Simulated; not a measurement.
Start from GaN in the zinc blende structure (space group F-43m, No. 216; a = 4.498 Å). Axes: x, y, z lie along the cube axes.

Method: r2SCAN, PAW, cutoff 500 eV, scalar-relativistic without spin-orbit coupling.

Before the change:

The shortest interatomic distance is 1.948 Å and the lowest conduction-band minimum lies at Γ, 2.17 eV above the VBM.

It is then changed as follows: uniaxial strain ε_zz = −1.50 %, all other strain components held at zero, atoms relaxed at fixed cell.

Question: How does this affect the shortest interatomic distance?

Answer: The shortest interatomic distance drops by 0.010 Å (1.948 Å → 1.938 Å).

Question: How does the conduction-band minimum at Γ move relative to the VBM?

Answer: The conduction-band minimum at Γ rises from 2.17 eV to 2.22 eV above the VBM, and it remains the lowest one.

The levels and masses belong to the bands next to the band gap. Whether these cells are dynamically stable was not tested. This is not the structure that GaN has at room temperature and ambient pressure.
